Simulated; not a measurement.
Start of a relaxation of (AlN)4/(MgO)4 wurtzite (10-10) superlattice on AlN (MgO held in this type, which need not be the stable form):

```xyz
32
Lattice="3.1302 0.0000 0.0000 0.0000 5.0182 0.0000 0.0000 0.0000 22.6073" Properties=species:S:1:pos:R:3 pbc="T T T"
Al     0.0000     0.0000     0.0000
N      0.0000     1.8868     0.0000
Al     1.5651     2.5091     0.9036
N      1.5651     4.3959     0.9036
Al     1.5651     0.0000     2.7109
N      1.5651     1.8868     2.7109
Al     0.0000     2.5091     3.6145
N      0.0000     4.3959     3.6145
Al     0.0000     0.0000     5.4218
N      0.0000     1.8868     5.4218
Al     1.5651     2.5091     6.3254
N      1.5651     4.3959     6.3254
Al     1.5651     0.0000     8.1326
N      1.5651     1.8868     8.1326
Al     0.0000     2.5091     9.0363
N      0.0000     4.3959     9.0363
Mg     0.0000     0.0000    10.9202
O      0.0000     1.8868    10.9202
Mg     1.5651     2.5091    11.9005
O      1.5651     4.3959    11.9005
Mg     1.5651     0.0000    13.8611
O      1.5651     1.8868    13.8611
Mg     0.0000     2.5091    14.8414
O      0.0000     4.3959    14.8414
Mg     0.0000     0.0000    16.8021
O      0.0000     1.8868    16.8021
Mg     1.5651     2.5091    17.7824
O      1.5651     4.3959    17.7824
Mg     1.5651     0.0000    19.7430
O      1.5651     1.8868    19.7430
Mg     0.0000     2.5091    20.7233
O      0.0000     4.3959    20.7233
```

These are PBE (plane waves to 420 eV, PAW) values and carry that method's errors. No spin–orbit coupling. Its k-point mesh 8×5×1, Fermi–Dirac width 0.01 eV.

Held fixed: cell quantities a, b, angles; free forces relaxed under 0.02 eV/Å.

**Question.** What does it relax into, and how much energy is released?

**Answer.** The energy falls by 0.870 eV, and the end has space group Pmc2_1, which the start had and the run cannot lower.

```xyz
32
Lattice="3.1302 0.0000 0.0000 0.0000 5.0182 0.0000 0.0000 0.0000 22.7062" Properties=species:S:1:pos:R:3 pbc="T T T"
Al     0.0000    -0.0344     0.0443
N      0.0000     1.8326     0.0788
Al     1.5651     2.4242     0.9408
N      1.5651     4.3430     0.8948
Al     1.5651    -0.0745     2.7222
N      1.5651     1.8371     2.7545
Al     0.0000     2.4304     3.6460
N      0.0000     4.3456     3.6183
Al     0.0000    -0.0787     5.4298
N      0.0000     1.8365     5.4575
Al     1.5651     2.4346     6.3536
N      1.5651     4.3462     6.3213
Al     1.5651    -0.0849     8.1350
N      1.5651     1.8339     8.1810
Al     0.0000     2.4747     9.0315
N      0.0000     4.3417     8.9970
Mg     0.0000    -0.0228    10.9074
O      0.0000     1.9944    10.8345
Mg     1.5651     2.5267    11.9328
O      1.5651     4.5084    12.0045
Mg     1.5651     0.0149    13.8939
O      1.5651     2.0035    13.8418
Mg     0.0000     2.5259    14.9164
O      0.0000     4.5122    14.9609
Mg     0.0000     0.0168    16.8656
O      0.0000     2.0032    16.8211
Mg     1.5651     2.5240    17.8881
O      1.5651     4.5126    17.9402
Mg     1.5651     0.0177    19.8492
O      1.5651     1.9993    19.7775
Mg     0.0000     2.4863    20.8746
O      0.0000     4.5034    20.9474
```
